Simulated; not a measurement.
Stackings of Mg-slab on MoS2

Shifts are of the upper layer in fractions of its own cell; each row is held in its registry by symmetry or ends near it. The vacuum step is the top level less the bottom one. Sheets (MoS2 trigonal-prismatic (1H); layers strained to one cell).

Values marked by level come from PBE+D3(BJ) (plane waves to 420 eV, PAW); PBE (plane waves to 420 eV, PAW); r2SCAN (plane waves to 500 eV, PAW). Geometries and values that name no level are of the first. No spin–orbit coupling; the runs are not spin-polarised. A dipole correction is on.

```
registry and contact                                                                        space group  spacing (Å)  energy over the lowest (meV/Å²)  vacuum step (eV)
------------------------------------------------------------------------------------------  -----------  -----------  -------------------------------  ----------------
antiparallel, shifted by (1/3,2/3), started at 2.9 Å; facing atoms over hollows or bridges         P3m1         2.15                              7.3             -1.04
antiparallel, shifted by (2/3,1/3), started at 2.9 Å; facing atoms over hollows or bridges         P3m1          [?]                              [?]             -1.00
parallel, no shift, started at 2.9 Å; facing atoms over hollows or bridges                         P3m1         2.12                              8.1             -1.01
parallel, shifted by (1/3,2/3), started at 2.9 Å; facing Mg atop S                                 P3m1         2.61                              0.2             -0.71
parallel, shifted by (2/3,1/3), started at 2.9 Å; facing atoms over hollows or bridges             P3m1         2.09                              0.0             -1.04
```

Question: Some entries are withheld; supply them.

Answer: 
- antiparallel, shifted by (2/3,1/3), started at 2.9 Å; facing atoms over hollows or bridges, spacing (Å): 2.06
- antiparallel, shifted by (2/3,1/3), started at 2.9 Å; facing atoms over hollows or bridges, energy over the lowest (meV/Å²): 1.6
